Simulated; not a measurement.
For SiS2 (I-42d, No. 122, 6 atoms in the cell; start mp-7583; a measured phase of this formula has another space group), PBE-D3(BJ) (plane waves, PAW) gives:

| Item | Result |
|---|---|
| lattice parameter a | 5.396 Å |
| lattice parameter c | 8.766 Å |

Q: What does r²SCAN (PAW) give for the same quantities?

A: 
- lattice constant a: 5.558 Å (grows by 3.0 %)
- lattice parameter c: 8.689 Å (decreases by 0.9 %)

Changes are worked out from the printed values.

Unless a cell is named, each level is at its own relaxed cell (PBE-D3(BJ) 21.27, r²SCAN 22.36 Å³/atom).

Caveats: the relaxation could not lower the start's symmetry, so the cell can be a saddle point above a distorted one (PBE-D3(BJ), r²SCAN). The program's density-functional and Hartree–Fock values are scalar-relativistic unless marked +SOC, with PAW data made under PBE.

A start named mp-… is a Materials Project structure, which need not be a measured phase.
